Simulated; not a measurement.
# Response to strain in KF

The reference is KF in the rock salt structure (space group Fm-3m, No. 225; a = 5.421 Å). Axes: x, y, z lie along the cube axes.

Strains are applied to the cell and any free atomic positions relax.

All numbers come from PBE, no spin-orbit coupling.

Candidates:
(a) uniaxial strain ε_zz = −3.00 %
(b) uniaxial strain ε_zz = −1.00 %
(c) uniaxial strain ε_zz = −0.50 %
(d) uniaxial strain ε_zz = +1.50 %
(e) uniaxial strain ε_zz = +0.50 %

Before the change:

```
Item       Result
--------  -------
Band gap  5.96 eV
```

**Question.** Order them by band gap, lowest first.

**Answer.** (d) uniaxial strain ε_zz = +1.50 % (5.88 eV), (e) uniaxial strain ε_zz = +0.50 % (5.93 eV), (c) uniaxial strain ε_zz = −0.50 % (5.98 eV), (b) uniaxial strain ε_zz = −1.00 % (6.00 eV), (a) uniaxial strain ε_zz = −3.00 % (6.08 eV)

No phonon test of stability was made.
